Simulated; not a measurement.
Base system: Al in the diamond structure (space group Fd-3m, No. 227; a = 6.0499 Å; a hypothetical phase, not in the database extracts checked; relaxed with 0.1 eV smearing). Axes: x, y, z lie along the cube axes.

The values are results of PBE, no SOC, not measurements.

A first run, uniaxial strain ε_xx = −1.12 %, gives secant values C11 ≈ 21 GPa and C12 ≈ 46 GPa from its stress. A second run applies isotropic strain +1.11 %.

**Question.** What does linear elasticity predict for the bulk modulus −ΔP/(ΔV/V₀) in the second run, and what does the run give?

**Answer.** Linear elasticity: (C11 + 2 C12)/3 = 38 GPa. The run gives 34 GPa; any difference comes from nonlinear terms at these strains and numerical noise.

C11 lies below C12, so this phase is elastically unstable against a volume-conserving tetragonal distortion; the cubic symmetry holds it in place here. Stability against other distortions was not tested.
